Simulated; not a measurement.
```yaml
crystal:
  lattice:
    - [3.58048, 0.00000, 0.00000]
    - [-1.79024, 3.10079, 0.00000]
    - [0.00000, 0.00000, 5.78799]
  atoms:
    - { symbol: In, position: [0.00000, 0.00000, 0.99813] }
    - { symbol: N, position: [0.00000, 0.00000, 0.37687] }
    - { symbol: In, position: [0.66667, 0.33333, 0.49813] }
    - { symbol: N, position: [0.66667, 0.33333, 0.87687] }
```

These are PBE (plane waves to 420 eV, PAW) values and carry that method's errors. Spin–orbit coupling is left out; PBE gaps are too small against experiment. Its k-point mesh 12×12×6, Fermi–Dirac width 0.01 eV.

Task: Which polytype is this, and how does it compare with the cubic form?

Result: InN 2H (hh), stacking AC, hexagonality 100 %, space group P6_3mc; -9.8 meV/atom against 3C, layer spacing over a = 0.8083 (ideal 0.8165), PBE gap 0.00 eV.
